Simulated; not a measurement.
## Pulling apart wurtzite GaN on a (10-10) plane

A periodic column of 20 atoms of wurtzite GaN on a (10-10) plane, 13.9 Å high with a cross-section of 16.87 Å², is opened rigidly by δ between two planes (GaN and GaN) that lie 1.86 Å apart in the crystal; no atom relaxes. E is the energy per area over the closed crystal. It reaches 4.09 J/m² at δ = 3.5 Å and 4.122 J/m² at 7 Å, which is taken as W, the work of separation into unrelaxed faces. Rose's binding relation, made for metals, has E = W·[1 - (1 + t)·exp(-t)] with t = δ/λ, so each row gives a t, and t should be a line through zero in δ. At large t a small error in W moves t much: 1 % in W is about 0.05 at t = 3. Calculation: PBE (plane waves to 420 eV, PAW). All rows share a 9×5×2 k mesh and Fermi-Dirac smearing of 0.05 eV (energies taken to zero smearing), without spin polarisation or spin-orbit coupling.

| δ (Å) | t | E (J/m²) |
|---|---|---|
| 0.30 | 0.65 | 0.577 |
| 0.45 | 0.98 | 1.054 |
| 0.60 | 1.30 | 1.537 |
| 0.80 | 1.73 | 2.126 |
| 1.00 | 2.16 | 2.619 |
| 1.70 | ? | ? |

**Question.** Fit t against δ with a straight line, and predict the withheld value at δ = 1.70.

**Answer.** With u = δ - 0.63, the rows have u = -0.33000, -0.18000, -0.03000, 0.17000, 0.37000. Means: u 0, t 1.364. About the means, the sum of products is 0.66340 and the sum of squares of u is 0.30800; the slope is their ratio. Least squares gives t = 1.364 + 2.154·u. Residuals (row less fit): -0.003, 0.004, 0.001, 0.000, -0.001; standard error 0.003 (degrees of freedom: 3). The slope gives λ = 0.46 Å, and the line's value at δ = 0 is 0.01, where the relation has zero. The relation's largest opening stress is W/(e·λ) = 4.122/(2.718 × 0.46) × 10 = 33 GPa; the steepest step between computed openings has 32 GPa. At the withheld row, u = 1.07000, so t = 1.364 + 2.154 × 1.07000 = 3.669. The calculation gives 3.64, 0.029 below the prediction. The row lies outside the fitted rows, so this is an extrapolation.

 Openings of 0.15, 1.3, 2.2 and 2.8 Å were run too and aren't shown. Only series are tabulated where E rises all the way to W of 0.6 J/m² or more and the shown t lie near a line through zero, so the table doesn't show how often the relation holds.

In energy, the predicted t means E = 4.122 × [1 - (1 + 3.67)·exp(-3.67)] = 3.63 J/m², against 3.62 J/m² from the run.

Each row is one calculation, so residuals can be the form's limits or numerical noise.
